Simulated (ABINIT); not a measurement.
ABINIT run on GeO2 (P4_2/mnm, 6 atoms in the cell): self-consistent single point.

Level of theory: LDA (PW92), PAW (JTH v2.0 LDA PAW) (plane waves; ABINIT 10.0.3).

```
CELL_PARAMETERS angstrom
      4.33035     0.00000     0.00000
      0.00000     4.33035     0.00000
      0.00000     0.00000     2.82301
ATOMIC_POSITIONS crystal
  Ge 0.50000 0.50000 0.50000
  Ge 0.00000 0.00000 0.00000
  O  0.69423 0.69423 0.00000
  O  0.30577 0.30577 0.00000
  O  0.80577 0.19423 0.50000
  O  0.19423 0.80577 0.50000
```

Reference input (self-consistent single point, DFT, PBE, plane waves, PAW (JTH v2.0 PBE PAW)): pseudos = [Ge.GGA_PBE-JTH.xml, O.GGA_PBE-JTH.xml]; ecut = 24 Ha; pawecutdg = 48 Ha; pawxcdev = 0; occopt = 3; tsmear = 0.05 eV; ngkpt = 4 4 6; nshiftk = 1; shiftk = 0 0 0; potentials = JTH v2.0 PBE PAW; nband = 34; kptopt = 1. This run's input differs from it in these lines:

```diff
@@ -1,4 +1,4 @@
-# GeO2, JTH v2.0 PBE PAW
+# GeO2, JTH v2.0 LDA PAW
 pp_dirpath "./"
-pseudos "Ge.GGA_PBE-JTH.xml, O.GGA_PBE-JTH.xml"
+pseudos "Ge.LDA_PW-JTH.xml, O.LDA_PW-JTH.xml"
 acell 3*1.0
```

Its files differ too (potentials: JTH v2.0 PBE PAW → JTH v2.0 LDA PAW).

Log, with long lists cut:

```
--- !BeginCycle
solver: {iscf: 17, nstep: 50, nline: 4, wfoptalg: 10, }
tolerances: {tolvrs: 1.00E-10, }
...

     iter   Etot(hartree)      deltaE(h)  residm     nres2
 ETOT  1  -254.75061560929    -2.548E+02 2.995E+00 4.943E+01
 ETOT  2  -256.32623811002    -1.576E+00 3.976E-01 7.609E+00
 ETOT  3  -256.29988442590     2.635E-02 1.070E-01 1.378E+00
 ETOT  4  -256.30170395046    -1.820E-03 6.220E-02 5.982E-01
 ETOT  5  -256.30022182359     1.482E-03 3.418E-02 7.607E-02
   [... 14 lines left out ...]
 ETOT 20  -256.30087282237    -1.353E-11 2.670E-04 8.468E-09
 ETOT 21  -256.30087282237     4.377E-12 1.334E-03 5.166E-09
 ETOT 22  -256.30087282236     5.343E-12 1.879E-04 9.948E-10
 ETOT 23  -256.30087282236     1.705E-12 9.204E-04 5.453E-11
 At SCF step   23       nres2   =  5.45E-11 < tolvrs=  1.00E-10 =>converged.

 Cartesian components of stress tensor (hartree/bohr^3)
  sigma(1 1)= -3.53049902E-04  sigma(3 2)=  0.00000000E+00
  sigma(2 2)= -3.53049902E-04  sigma(3 1)=  0.00000000E+00
  sigma(3 3)= -5.18613894E-04  sigma(2 1)=  0.00000000E+00

 ----iterations are completed or convergence reached----

 reduced coordinates (array xred) for    6 atoms
       0.500000000000      0.500000000000      0.500000000000
       0.000000000000      0.000000000000      0.000000000000
       0.694230000000      0.694230000000      0.000000000000
       0.305770000000      0.305770000000      0.000000000000
       0.805770000000      0.194230000000      0.500000000000
       0.194230000000      0.805770000000      0.500000000000
 cartesian forces (eV/Angstrom) at end:
   [... lines left out ...]
 Fermi (or HOMO) energy (hartree) =   0.35096   Average Vxc (hartree)=  -0.45049
 Fermi (or HOMO) energy (eV) =   9.55009   Average Vxc (eV)= -12.25847
   [... lines left out ...]
'-kT*entropy'       : -3.83503685502340E-14
total_energy        : -2.56300872132352E+02
total_energy_eV     : -6.97430141524621E+03
...

-Cartesian components of stress tensor (GPa)         [Pressure=  1.2011E+01 GPa]
- sigma(1 1)= -1.03870850E+01  sigma(3 2)=  0.00000000E+00
- sigma(2 2)= -1.03870850E+01  sigma(3 1)=  0.00000000E+00
- sigma(3 3)= -1.52581450E+01  sigma(2 1)=  0.00000000E+00

 Calculation completed.
```

The run converged in 23 iterations. Against the reference run the pressure goes from 27.99 to 12.01 GPa, the largest force goes from 0.381 to 0.224 eV/Å and the gap on the mesh goes from 2.566 to 2.455 eV.

The starting cell comes from a database of computed structures (which also holds hypothetical and non-ambient phases and stackings), without a prior relaxation at this level. Its lattice was rescaled by a random factor within 2.5 % of one. With a pressure of about 12 GPa the cell is away from its equilibrium volume at this level.

Cost on one core of a shared machine: roughly 4 min.
